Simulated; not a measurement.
CaC₆ (R-3m, No. 166, 7 atoms in the cell), treated with r²SCAN-D4 (PAW). The runs warned that an interatomic distance lies near a switch of the D4 dispersion term, which can move the cell.

Run with plane-wave cutoff 560 eV, 16×16×16 k mesh, Fermi–Dirac smearing 0.05 eV, scalar-relativistic PAW data made under PBE.

Response to compression and expansion:

Shape and atoms are relaxed at each volume.

```json
[
 {"V (Å³/atom)": "9.832", "P (GPa)": "5.77", "c (Å)": "12.871", "a (Å)": "4.304"},
 {"V (Å³/atom)": "10.037", "P (GPa)": "2.69", "c (Å)": "13.068", "a (Å)": "4.315"},
 {"V (Å³/atom)": "10.241", "P (GPa)": "0.00", "c (Å)": "13.270", "a (Å)": "4.326"},
 {"V (Å³/atom)": "10.446", "P (GPa)": "-2.28", "c (Å)": "13.479", "a (Å)": "4.335"},
 {"V (Å³/atom)": "10.651", "P (GPa)": "-4.19", "c (Å)": "13.697", "a (Å)": "4.342"}
]
```

Note: the relaxation could not lower the start's symmetry, so the cell can be a saddle point above a distorted one.
